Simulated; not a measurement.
Cell and atoms of amorphous Ge-Sb-Te (Ge25Sb10Te15):

```
CELL_PARAMETERS angstrom
     11.06680    -0.62885    -0.79832
     -0.62885    10.80549    -0.67027
     -0.79832    -0.67027    10.90410
ATOMIC_POSITIONS crystal
  Ge 0.55241 0.03635 0.39571
  Ge 0.83196 0.87668 0.64521
  Ge 0.71375 0.51914 0.82792
  Ge 0.36593 0.35539 0.10254
  Ge 0.96363 0.95900 0.11336
  Ge 0.74235 0.74210 0.28927
  Ge 0.76019 0.05354 0.09064
  Ge 0.46732 0.37498 0.63626
  Ge 0.80331 0.58058 0.42134
  Ge 0.48185 0.57329 0.81670
  Ge 0.08098 0.17771 0.30875
  Ge 0.62002 0.30834 0.88247
  Ge 0.58928 0.17784 0.61387
  Ge 0.72097 0.66642 0.04289
  Ge 0.03923 0.61798 0.10390
  Ge 0.91253 0.49699 0.72524
  Ge 0.18860 0.52898 0.27994
  Ge 0.37789 0.55922 0.00981
  Ge 0.14596 0.30534 0.13233
  Ge 0.97010 0.78501 0.25779
  Ge 0.63865 0.79278 0.73865
  Ge 0.24035 0.31137 0.67229
  Ge 0.69677 0.21573 0.26260
  Ge 0.95715 0.06271 0.80207
  Ge 0.22720 0.71887 0.02191
  Sb 0.63983 0.56610 0.58143
  Sb 0.16355 0.48927 0.82542
  Sb 0.29312 0.63530 0.65691
  Sb 0.27371 0.90516 0.22346
  Sb 0.18836 0.77162 0.42485
  Sb 0.72159 0.09069 0.83375
  Sb 0.14462 0.06761 0.99463
  Sb 0.30161 0.99985 0.61641
  Sb 0.47980 0.73077 0.23149
  Sb 0.89124 0.41699 0.25875
  Te 0.09663 0.41021 0.46845
  Te 0.37678 0.20293 0.86547
  Te 0.95534 0.38056 0.97967
  Te 0.23325 0.85120 0.82219
  Te 0.56812 0.85897 0.02220
  Te 0.63395 0.41466 0.12991
  Te 0.90031 0.77027 0.91748
  Te 0.98974 0.70156 0.59074
  Te 0.79546 0.98052 0.40886
  Te 0.43819 0.09497 0.13381
  Te 0.42108 0.48568 0.35444
  Te 0.32063 0.16299 0.41568
  Te 0.06364 0.11054 0.60959
  Te 0.80800 0.28206 0.57079
  Te 0.49222 0.83619 0.52660
```

Calculation: PBE-D3(BJ), scalar-relativistic without spin-orbit coupling, PAW (unnamed code default set, large-core Te) (plane waves to 420 eV). Neutral PBE cell, a single point at fixed geometry: sampling: a 2×2×2 Γ-centred mesh; Fermi-Dirac width 0.05 eV; no spin polarisation.

Preparation: random packing, a CHGNet melt and quench, and a DFT relaxation. The hot cell started wider than the set density and was brought back towards it in steps. It is the lowest in DFT energy of 3 quenches. It is a model cell: composition and starting density were chosen by hand, and all elements were melted together. The geometry includes D3(BJ) dispersion. Its density started from a set value of 5.88 and ended at 6.38 g/cm³. The simulated quench (nominally 110 K/ps over its main leg) is rapid and tends to freeze in more defects than a deposited or slowly cooled glass has. One small periodic cell is one sample of the glass; other quenches scatter about these values. Volume and shape were free in the relaxation, which ran on one k-point at (1/4, 1/4, 1/4), so the final density carries the error of that coarse sampling.

Q: Give the spacing of the highest filled and lowest empty levels.

A: 
The gap on a 2×2×2 Γ-centred mesh (PBE) is closed: the bands overlap by about 0.07 eV. On this mesh forces that exceed 0.5 eV/Å on some atoms and a pressure of 9.1 kbar remain, since the relaxation ran on one k-point. The cell is thus not at a minimum on the denser mesh, and the pressure is no property of the glass.

The levels at the Fermi energy are partly filled. A closed spacing in one fast-quenched cell at PBE doesn't show the material to be a metal.

Neighbours within Ge-Ge 2.85 Å, Ge-Sb 3.12 Å, Ge-Te 3.18 Å, Sb-Sb 3.34 Å, Sb-Te 3.42 Å, Te-Te 3.31 Å count as bonded.
